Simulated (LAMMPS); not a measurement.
SiC (zinc blende) at 3770 K and zero pressure, started from the melt, with several potentials, in cells of their own sizes.

Potentials compared:
- MEAM SiC.meam: classical MD, pair style meam, file SiC.meam (LAMMPS)
- SiC.edip: classical MD, pair style edip/multi, file SiC.edip (LAMMPS)
- SiC.gw: classical MD, pair style gw, file SiC.gw (LAMMPS)
- SiC.vashishta: classical MD, pair style vashishta, file SiC.vashishta (LAMMPS); P. Vashishta, R. K. Kalia, A. Nakano, and J. P. Rino. J. Appl. Phys. 101, 103515 (2007).
- SiCGe.tersoff-Si(D)-C: classical MD, pair style tersoff, file SiCGe.tersoff (SiCGe.tersoff-Si(D)-C) (LAMMPS); Tersoff, Phys Rev B, 39, 5566 (1989)
- SiC_Erhart-Albe.tersoff: classical MD, pair style tersoff, file SiC_Erhart-Albe.tersoff (LAMMPS); Erhart and Albe, Phys Rev B, 71, 035211 (2005)

```
potential                 state                volume  first peak of g(r), C-Si  coordination number of C by Si  self-diffusion coefficient of C (not corrected for cell size)        viscosity  mean of vibration DOS  rough cost (ms per atom and simulated ps)
-----------------------  ------  --------------------  ------------------------  ------------------------------  -------------------------------------------------------------  ---------------  ---------------------  -----------------------------------------
SiC.edip                 liquid  15.45 ± 0.06 Å³/atom        1.97 Å, height 3.0        2.47 (counted to 2.54 Å)                                    (1.84 ± 0.08) × 10^-4 cm²/s                -               14.5 THz                                    3 to 10
MEAM SiC.meam            liquid  12.91 ± 0.01 Å³/atom        2.10 Å, height 4.0        3.86 (counted to 2.70 Å)                                      (4.2 ± 0.2) × 10^-5 cm²/s  6.6 ± 0.7 mPa s               19.9 THz                                   10 to 30
SiC.gw                   liquid  12.59 ± 0.03 Å³/atom        1.90 Å, height 4.8        3.46 (counted to 2.42 Å)                                      (5.4 ± 0.2) × 10^-5 cm²/s  6.5 ± 1.0 mPa s               16.0 THz                                   10 to 30
SiCGe.tersoff-Si(D)-C    liquid  14.74 ± 0.06 Å³/atom        1.86 Å, height 3.0        1.64 (counted to 2.38 Å)                                      (8.6 ± 0.7) × 10^-6 cm²/s                -               19.2 THz                                    3 to 10
SiC_Erhart-Albe.tersoff  liquid  16.83 ± 0.05 Å³/atom        1.89 Å, height 4.0        1.87 (counted to 2.42 Å)                                      (8.7 ± 0.3) × 10^-6 cm²/s     17 ± 3 mPa s               18.0 THz                                    3 to 10
SiC.vashishta            liquid  16.46 ± 0.01 Å³/atom        1.86 Å, height 5.0                               -                                    (2.22 ± 0.09) × 10^-4 cm²/s                -               11.6 THz                                    3 to 10
```

Costs are rough: whole-run CPU time with set-up and analysis, from shared machines, in bands a factor of about three wide.

Caution: at ambient pressure real SiC sublimes or decomposes before or as it melts, so this liquid is the model's.

Caution (rows SiC.edip; SiCGe.tersoff-Si(D)-C; SiC_Erhart-Albe.tersoff; SiC.vashishta): a run this short can hold a crystal over, or a liquid under, the potential's own melting point, which these runs don't give.

States go by the mean squared displacement: a species diffuses where it passes 1.5 Å², still rises and gives D over 1e-6 cm²/s; a crystal has left its structure where atoms lie 0.35 Å off their sites on average or a cubic box changes its shape by 3 %, or the axial ratios of another lie 8 % off the starting cell's, which the potential's own relaxation can also do.

Errors of D are the spread over four groups of atoms in one short run; a floor of about 5 %, a picked value, is safer.

Errors shown are sampling errors alone.
